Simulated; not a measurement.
Cell of HfS2 on HfS2 (HfS2 octahedral (1T); facing S atop S, which symmetry holds and which is mostly a maximum against sliding), with its geometry taken from a PBE+D3(BJ) run:

```
CELL_PARAMETERS angstrom
      3.61773     0.00000     0.00000
     -1.80887     3.13305     0.00000
      0.00000     0.00000    26.90000
ATOMIC_POSITIONS crystal
  S  0.66667 0.33333 0.32835
  Hf 0.00000 0.00000 0.38246
  S  0.33333 0.66667 0.43641
  S  0.33333 0.66667 0.56359
  Hf 0.00000 0.00000 0.61754
  S  0.66667 0.33333 0.67165
```

Method: PBE+D3(BJ) with spin-orbit coupling (plane waves to 420 eV, PAW).  Its k-point mesh 9×9×1, Fermi–Dirac width 0.01 eV. A dipole correction is on.

### Question
Give the plane-averaged electrostatic potential energy of an electron along the normal (the smooth PAW potential), about its mean over the cell, from 5 Å under the lowest atom to 5 Å over the highest.

### Answer
```
z (Å) | V (eV)
    3.886 | ############################## 4.04
    4.184 | ############################## 4.04
    4.483 | ############################## 4.04
    4.932 | ############################## 4.04
    5.231 | ############################## 4.04
    5.529 | ############################## 4.04
    5.828 | ############################## 4.04
    6.127 | ############################## 4.03
    6.426 | ############################## 4.02
    6.874 | ############################## 3.96
    7.173 | ############################## 3.83
    7.472 | ############################# 3.50
    7.771 | ########################### 2.63
    8.070 | ####################### 0.31
    8.369 | ################ -3.86
    8.817 | ######### -7.16
    9.116 | ######## -8.06
    9.415 | ######## -8.17
    9.714 | ##### -9.48
   10.013 | # -11.64
   10.312 |  -12.30
   10.760 | #### -10.37
   11.059 | ####### -8.43
   11.358 | ####### -8.25
   11.657 | ######### -7.59
   11.956 | ########### -6.22
   12.254 | ################# -3.25
   12.703 | ########################## 2.01
   13.002 | ############################ 3.17
   13.301 | ############################# 3.55
   13.599 | ############################# 3.55
   13.898 | ############################ 3.17
   14.197 | ########################## 2.01
   14.646 | ################# -3.25
   14.944 | ########### -6.22
   15.243 | ######### -7.59
   15.542 | ####### -8.25
   15.841 | ####### -8.43
   16.140 | #### -10.37
   16.588 |  -12.30
   16.887 | # -11.64
   17.186 | ##### -9.48
   17.485 | ######## -8.17
   17.784 | ######## -8.07
   18.083 | ######### -7.17
   18.531 | ############### -3.86
   18.830 | ####################### 0.31
   19.129 | ########################### 2.63
   19.428 | ############################# 3.49
   19.727 | ############################## 3.83
   20.026 | ############################## 3.95
   20.474 | ############################## 4.02
   20.773 | ############################## 4.03
   21.072 | ############################## 4.03
   21.371 | ############################## 4.03
   21.669 | ############################## 4.03
   21.968 | ############################## 4.03
   22.417 | ############################## 4.04
   22.716 | ############################## 4.04
   23.014 | ############################## 4.04
```
